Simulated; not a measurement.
Structure of liquid or glassy (it is in mid-quench) Ti₂₀O₄₃Al₂ (periodic cell): The frame is taken from the quench, at a set temperature of 1885 K (mean kinetic temperature of the ramp that ends there 2118 K), run with the CHGNet potential and a short-range wall. O atoms were pushed apart under 1.9 Å during the dynamics, to hinder bonds among them. The volume is set by the preparation, not predicted. It is a model cell: composition and starting density were chosen by hand, and all elements were melted together. The stretch lasted under a few ps.

```xyz
65
Lattice="9.2536 0.0000 0.0000 0.0000 9.2536 0.0000 0.0000 0.0000 9.2536" Properties=species:S:1:pos:R:3 pbc="T T T"
Ti     6.0268     4.9680     7.6797
Ti     1.4827     3.5662     5.0879
Ti     9.0243     5.6402     9.2494
Ti     1.8702     8.3791     8.6319
Ti     6.6175     8.1087     8.9736
Ti     2.1503     2.6810     8.3901
Ti     4.5090     1.1567     8.2820
Ti     3.7849     5.0658     0.8894
Ti     4.5066     4.7256     4.8831
Ti     3.5907     1.6212     3.8930
Ti     8.4160     1.3729     7.5476
Ti     5.4535     6.9548     2.8228
Ti     7.0480     2.5119     4.9037
Ti     5.9339     1.0500     2.4064
Ti     7.1446     7.6210     6.1594
Ti     1.2418     6.5315     5.8008
Ti     8.7710     5.2553     3.3139
Ti     8.4322     2.2404     1.3720
Ti     8.1596     8.9768     3.6928
Ti     1.9340     7.2557     2.4672
O      7.0285     2.4409     7.1790
O      5.4286     7.6598     1.2214
O      3.1472     3.5867     4.3700
O      7.7325     4.9508     7.9272
O      6.7939     8.5405     4.6801
O      4.7578     9.1935     6.9857
O      3.0788     0.2689     5.1269
O      3.5253     7.6222     2.9328
O      8.2310     1.4699     3.1636
O      5.8026     0.6585     0.5133
O      1.7856     4.8553     6.3641
O      6.3780     4.1219     4.7434
O      5.4143     4.7251     9.2527
O      0.8379     5.8350     1.5776
O      8.0676     7.2792     0.3333
O      0.7431     6.5588     8.2561
O      4.6116     4.9916     2.7526
O      7.8681     8.7219     7.4370
O      7.6237     8.7709     2.1550
O      0.8636     0.2646     7.3645
O      1.3768     2.3985     6.7763
O      8.6586     1.5070     5.4904
O      6.5218     2.5859     1.8644
O      8.1619     0.7996     0.1818
O      3.9956     1.0021     2.4317
O      4.4702     4.6558     6.6175
O      5.6419     1.4548     4.2981
O      0.6618     8.5449     4.2361
O      2.9489     6.5709     0.7488
O      1.1752     6.0840     4.0189
O      1.3399     8.6309     1.0256
O      2.6589     7.5822     6.7818
O      4.6292     6.8451     4.9088
O      5.8701     6.7329     7.3382
O      0.4223     2.4865     0.0553
O      2.9770     1.1165     0.0177
O      1.7147     1.9117     4.1649
O      8.6919     3.9666     2.0588
O      8.9828     3.7265     4.4626
O      7.2384     6.6341     3.2514
O      8.2206     6.4707     5.4153
O      2.3846     3.9802     0.2640
O      4.0907     2.8967     8.2236
Al     1.2302     0.7268     5.4356
Al     3.9892     8.2143     5.7065
```

Level of theory: PBE, scalar-relativistic without spin-orbit coupling (plane waves to 420 eV, PAW). Sampling: the zone centre alone; Fermi-Dirac width 0.1 eV; no spin polarisation.

### Question
What static pressure (without the ions' kinetic part) does the frame have on this sampling and cutoff?

### Answer
4.16 GPa

### Question
Which atoms bear the largest forces, and how large is the r.m.s. force component?

### Answer
Ti10 (4.38 eV/Å along [-0.36, 0.26, 0.90]), Ti19 (4.15 eV/Å along [0.98, -0.06, 0.20]), Ti7 (4.13 eV/Å along [0.52, 0.33, 0.79]), O25 (3.82 eV/Å along [-0.89, 0.14, 0.44]), Ti14 (3.78 eV/Å along [0.56, -0.02, -0.83]), O39 (3.69 eV/Å along [-0.73, -0.07, -0.67]), Ti13 (3.69 eV/Å along [0.89, -0.30, 0.35]), O36 (3.65 eV/Å along [0.58, 0.47, -0.67]). The r.m.s. component is 1.52 eV/Å.
